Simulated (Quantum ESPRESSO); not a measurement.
**Refining one setting for ScAl3 (I4/mmm, 4 atoms in the cell)**

```
CELL_PARAMETERS angstrom
     -2.01280     2.01280     4.42319
      2.01280    -2.01280     4.42319
      2.01280     2.01280    -4.42319
ATOMIC_POSITIONS crystal
  Sc 0.00000 0.00000 0.00000
  Al 0.75000 0.25000 0.50000
  Al 0.25000 0.75000 0.50000
  Al 0.50000 0.50000 0.00000
```

Computed with LDA (PW92), PseudoDojo standard norm-conserving (LDA) pseudopotentials (plane waves; Quantum ESPRESSO).

The starting cell comes from a database of computed structures (which also holds hypothetical and non-ambient phases and stackings), without a prior relaxation at this level. This tetragonal cell is not the known form of ScAl3, which is cubic (L1₂). In the base run, with a pressure of about -5 GPa the cell is away from its equilibrium volume at this level.

Held fixed: ecutwfc = 80 Ry; occupations = smearing; smearing = marzari-vanderbilt; degauss = 0.0147 Ry; potentials = {Sc: Sc.upf, Al: Al.upf}; conv_thr = 1e-10 Ry; mixing_beta = 0.5.

ΔF is the free energy per atom less that of the last row (automatic 13 13 13 0 0 0).

The series runs over K_POINTS = automatic 1 1 1 0 0 0; automatic 2 2 2 0 0 0; automatic 3 3 3 0 0 0; automatic 4 4 4 0 0 0; automatic 5 5 5 0 0 0; automatic 6 6 6 0 0 0; automatic 8 8 8 0 0 0; automatic 9 9 9 0 0 0; automatic 10 10 10 0 0 0; automatic 11 11 11 0 0 0; automatic 13 13 13 0 0 0.

Problem. From which setting on does the pressure stay within 0.5 GPa of the last one?

Solution. From K_POINTS = automatic 3 3 3 0 0 0 on; the one before it is off by 1.2 GPa. The value it settles on is -4.9 GPa at this level of theory and with the other settings as held.

Problem. From which setting on does the energy stay within 5 meV/atom of the last one?

Solution. From K_POINTS = automatic 6 6 6 0 0 0 on; the one before it is off by 7.2 meV/atom.

```csv
K_POINTS,ΔF (meV/atom),pressure (GPa),k-points,plane waves
automatic 1 1 1 0 0 0,1610.1,-10.55,1,5847
automatic 2 2 2 0 0 0,19.4,-6.10,4,5864
automatic 3 3 3 0 0 0,67.4,-5.23,6,5888
automatic 4 4 4 0 0 0,3.8,-4.99,13,5864
automatic 5 5 5 0 0 0,-7.2,-4.90,18,5872
automatic 6 6 6 0 0 0,-2.7,-4.92,30,5888
automatic 8 8 8 0 0 0,1.49,-4.85,59,5884
automatic 9 9 9 0 0 0,-0.46,-4.88,75,5888
automatic 10 10 10 0 0 0,0.29,-4.87,102,5884
automatic 11 11 11 0 0 0,0.65,-4.86,126,5884
automatic 13 13 13 0 0 0,0.00,-4.87,196,5888
```
